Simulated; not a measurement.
**Mg2Ge, pressure series**

The parent structure is Mg2Ge in the anti-fluorite structure (space group Fm-3m, No. 225; a = 6.421 Å).

Cell and atoms are relaxed at each pressure.

The values are results of PBE, PAW, 420 eV (no spin-orbit coupling), not measurements.

Notes on the quantities. enthalpy: H = E + PV relative to the base's energy; hole mass: degenerate bands, along [100].

```csv
case,band gap,enthalpy,hole mass
base,0.17 eV,–,"0.071, 0.35, 0.35 mₑ (at Γ)"
pressure −2 GPa,0.20 eV,-0.28 eV/atom,"0.055, 0.34, 0.34 mₑ (at Γ)"
pressure −1 GPa,0.18 eV,-0.14 eV/atom,"0.063, 0.34, 0.34 mₑ (at Γ)"
pressure 0.3 GPa,0.16 eV,+0.04 eV/atom,"0.073, 0.34, 0.34 mₑ (at Γ)"
pressure 0.7 GPa,0.15 eV,+0.10 eV/atom,"0.075, 0.34, 0.34 mₑ (at Γ)"
pressure 1.5 GPa,0.14 eV,+0.20 eV/atom,"0.080, 0.34, 0.34 mₑ (at Γ)"
pressure 3 GPa,0.12 eV,+0.40 eV/atom,"0.089, 0.34, 0.34 mₑ (at Γ)"
pressure 5 GPa,0.09 eV,+0.66 eV/atom,"0.099, 0.34, 0.34 mₑ (at Γ)"
pressure 10 GPa,zero,+1.27 eV/atom,–
```

Load acts through the strain it causes; cell and atoms are relaxed under it. Masses are band curvatures over ±0.01 Å⁻¹ around the edge. No phonon test of stability was made. Competing high-pressure phases were not computed. The final runs are not spin-polarised. Gaps under 0.05 eV, about the width of the smearing, are given as zero. A zero or small gap of Mg2Ge can be the functional's error rather than a property of the material.
